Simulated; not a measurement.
# The (010) surface of monoclinic ZrO2 in its 1x1 cell (cut with top plane Zr, bottom plane Zr), outermost plane spacing 0.68 Å in the ideal cut

Computed with HSE06, at the PBE geometry (plane waves to 420 eV, PAW).

Model: 30-atom slab, O20Zr10, 12.6 Å thick at the start, 3x3x1 mesh, Fermi-Dirac 0.025 eV, dipole correction, single point; on the structure that PBE left under its start's symmetry; no spin, no spin-orbit, no U.

```json
{
 "surface energy (mean of both faces)": "2.43 J/m²",
 "ionisation potential (bulk valence edge below the top vacuum level)": "4.16 eV",
 "electron affinity (the ionisation potential less the bulk band gap)": "-1.04 eV",
 "gap_of_the_slab_on_its_k_mesh": "3.07 eV",
 "highest_filled_level_below_the_top_vacuum_level": "4.36 eV",
 "cost": "about 40 core-minutes (a rough figure)"
}
```
